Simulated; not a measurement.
ZnSe under load (space group I-4m2), PBEsol with spin-orbit coupling, rigid bands. Condition of this run: uniaxial stress zz = -2 GPa (compression positive) (the target of the relaxation). Band gap 0.99 eV, N_c = 7.17e17 cm⁻³ and N_v = 7.09e18 cm⁻³ at 300 K, conductivity masses along z (a = (0.00, 2.78, 2.92) Å; b = (2.78, 0.00, 2.92) Å; c = (2.78, 2.78, 0.00) Å) of 0.101 mₑ (electrons) and 0.789 mₑ (holes). Take k_BT = 0.02585 eV.

Problem. What built-in voltage has an abrupt junction with N_A = 1e16 and N_D = 1e17 cm⁻³, all dopants ionised?

Solution. V_bi = E_g/e − (k_BT/e) ln(N_c N_v/(N_A N_D)) = 0.99 − 0.02585 × 8.53 = 0.77 V, for the computed gap.

Problem. What thermal injection velocity √(2k_BT/πm) limits a ballistic channel along the direction named?

Solution. 1.69e7 cm/s for electrons and 6.06e6 cm/s for holes, a ratio of √(m_h/m_e) = 2.79, for dilute carriers.

Problem. Find the intrinsic carrier density and the intrinsic Fermi level.

Solution. n_i = √(N_c N_v) exp(−E_g/2k_BT) = 2.25e18 × exp(−19.15) = 1.1e10 cm⁻³. The level lies (k_BT/2) ln(N_v/N_c) = 30 meV from mid-gap (positive towards the conduction band). Each 0.1 eV added to the gap lowers n_i by a factor of 6.9.

Rigid bands with the computed gap; masses take one relaxation time for all states.
